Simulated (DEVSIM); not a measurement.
Device: Au/HfO2/SiO2/n-Si capacitor, at 400 K.

```csv
layer (left to right),material,thickness (nm),Nd (cm⁻³)
1,HfO2,9.80,-
2,SiO2,0.830,-
3,Si,490,1.4e18
```

Metal gate on the left, work function 5.1 eV. Fixed charge at the semiconductor interface 2.1e11 cm⁻² (in units of +e); interface traps 2.1e10 cm⁻² eV⁻¹, uniform in energy, neutral level at 0.7 of the gap above the valence band.

Constants are typed, rounded textbook-type inputs, not results; the design itself was drawn at random and stands for no fabricated device. Values at 300 K; Nc and Nv go as T^1.5, mobilities as T to minus their exponent, the gap by Varshni's rule with the affinity fixed.

```
parameter         HfO2  SiO2        Si
----------------  ----  ----  --------
gap (eV)           5.7     9     1.124
affinity (eV)      2.5   0.9      4.05
permittivity        22   3.9      11.7
Nc (cm⁻³)            -     -   2.86e19
Nv (cm⁻³)            -     -    3.1e19
Varshni α (eV/K)     -     -  0.000473
Varshni β (K)        -     -       636
```

DEVSIM, 1D Poisson equation in equilibrium, Boltzmann statistics, complete ionisation; no quantum confinement or tunnelling. Metal contacts follow the ideal Schottky-Mott rule: no Fermi-level pinning, no interface dipoles.

Base results: minimum of the low-frequency capacitance (μF/cm²) 0.324; threshold voltage (band bending 2φF) (V) -0.42; flat-band voltage (V) 0.91.

Question: What follows from this one change: substrate doping 1.4e+18 → 7e+16 cm^-3?

Answer: minimum of the low-frequency capacitance 0.324 → 0.106 μF/cm²; threshold voltage (band bending 2φF) -0.42 → 0.06 V; flat-band voltage 0.91 → 0.80 V.

Question: What follows from this one change: interface trap density 2.1e+10 → 1e+11 cm^-2 eV^-1?

Answer: minimum of the low-frequency capacitance 0.324 → 0.332 μF/cm²; threshold voltage (band bending 2φF) little changed (-0.43 V); flat-band voltage little changed (0.91 V).

Question: What follows from this one change: temperature 400 → 250 K?

Answer: minimum of the low-frequency capacitance 0.324 → 0.290 μF/cm²; threshold voltage (band bending 2φF) -0.42 → -0.56 V; flat-band voltage 0.91 → 0.97 V.

Question: What follows from this one change: fixed charge 2.1e+11 → -1.89e+12 cm^-2?

Answer: minimum of the low-frequency capacitance little changed (0.322 μF/cm²); threshold voltage (band bending 2φF) -0.42 → -0.17 V; flat-band voltage 0.91 → 1.16 V.
